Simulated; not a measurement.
Base system: Se (space group P3_121, No. 152; made of chains).

```cif
data_Se3
_chemical_formula_sum 'Se3'
_space_group_name_H-M_alt 'P 1'
_space_group_IT_number 1
_cell_length_a 4.50658
_cell_length_b 4.50658
_cell_length_c 4.98884
_cell_angle_alpha 90.000
_cell_angle_beta 90.000
_cell_angle_gamma 120.000
loop_
_space_group_symop_operation_xyz
  'x, y, z'
loop_
_atom_site_label
_atom_site_type_symbol
_atom_site_fract_x
_atom_site_fract_y
_atom_site_fract_z
_atom_site_occupancy
Se1 Se 0.21689 0.00000 0.83333 1
Se2 Se 0.00000 0.21689 0.16667 1
Se3 Se 0.78311 0.78311 0.50000 1
```

Method: r2SCAN (PAW, no SOC), earlier PAW set.

One change was made to it. Results:

```
quantity                  base            after
-------------  ---------------  ---------------
gap character  indirect, L → H  indirect, L → H
density             4.48 g/cm³       4.62 g/cm³
band gap               1.33 eV          1.26 eV
```

Question: Which change produced these results?
A. pressure 0.3 GPa
B. pressure 1.5 GPa
C. pressure 7.5 GPa
D. pressure 10 GPa
E. pressure 5 GPa

Answer: A, pressure 0.3 GPa. For comparison, the band gap in the other runs: pressure 1.5 GPa gives 1.02 eV; pressure 5 GPa gives 0.60 eV; pressure 10 GPa gives 0.29 eV; pressure 7.5 GPa gives 0.41 eV.

At 5, 7.5 and 10 GPa, the axis ratio c/a lies over 15 % above the base's, so the cell there is far from its starting form. Load acts through the strain it causes; cell and atoms are relaxed under it. Stability against distortions was not tested. Competing high-pressure phases were not computed. No dispersion term is included, though the crystal is made of layers, chains or molecules, so its spacings can come out too wide. A zero or small gap of Se under pressure 10 GPa can be the functional's error rather than a property of the material.
